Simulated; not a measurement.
Here is the system:

```xyz
2
Lattice="-0.0314 3.0109 3.0109 3.0109 -0.0314 3.0109 3.0109 3.0109 -0.0314" Properties=species:S:1:pos:R:3 pbc="T T T"
Zn     3.0007     3.0007     3.0007
Te     1.4920     1.4920     1.4920
```

These are PBEsol with spin-orbit coupling, rigid bands (plane waves, PAW) values and carry that method's errors. Condition of this run: uniaxial stress along [111] of 1 GPa (compression positive) (the target of the relaxation). Geometry: cell and atoms relaxed with PBEsol, then loaded as said.

### Question
What conductivity effective mass do dilute holes have at 300 K, taken from the conductivity averaged over directions?

### Answer
0.37 mₑ. This average hides a strong anisotropy: under this stress the holes are lighter along [111] than across it.

### Question
Predict the electron conductivity mass (n e² τ/σ) at 300 K, again from the conductivity averaged over directions.

### Answer
0.088 mₑ.

### Question
And the band gap?

### Answer
0.95 eV at this level; semilocal functionals usually fall short of the measured gap.

Rigid bands, one relaxation time for all states, no polarons.
